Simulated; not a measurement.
The starting structures come from a database of crystals and need not be the phases stable at ambient conditions.

 Where the default PAW files enter, the runs use the earlier of the program's two default sets.

Data:

```xyz
14
Lattice="5.8772 0.0000 0.0000 0.0000 5.8772 0.0000 2.9386 -2.9386 4.1558" Properties=species:S:1:pos:R:3 pbc="T T T"
Ge     2.9386     4.4079     1.0390
Ge     7.3465     0.0000     3.1169
Ge     2.9386     1.4693     1.0390
Ge     4.4079     0.0000     3.1169
Ge     0.0000     0.0000     0.0000
Ge     5.8772     2.9386     2.0779
N      4.3120     2.9386     0.9711
N      2.9386     1.3734     3.0490
N      1.5652     2.9386     0.9711
N      2.9386    -1.3734     3.0490
N      5.8772     1.3734     3.1847
N      4.3120     0.0000     1.1068
N      5.8772    -1.3734     3.1847
N      1.5652     0.0000     1.1068
```

Space group of this cell: Fd-3m. The cell is taken as given; by PBEsol its mean pressure is -6.4 GPa.

Computed with PBEsol (plane waves, PAW).

The current runs along the normal of the first two printed vectors; no spin-orbit coupling. Scaled by the factor s: all lengths (ions clamped). Meshes 8×8×8 and 6×6 across the current in all rows.

```tsv
s	mean pressure (GPa)	band gap (eV)
0.98	8.1	2.24
1.00	-6.4	1.87
1.02	-17.0	?
```

Q: Take the slope of the band gap against ln s from the two given rows, extrapolate to s = 1.02, and say what the run there gives.

A: Slope = (2.24 − 1.87) / ln 0.98 = -18.3 eV. The line gives 1.87 + (-18.3) × ln 1.02 = 1.51 eV. The run gives 1.16 eV, 0.35 eV under the line, 96 % of the predicted step.
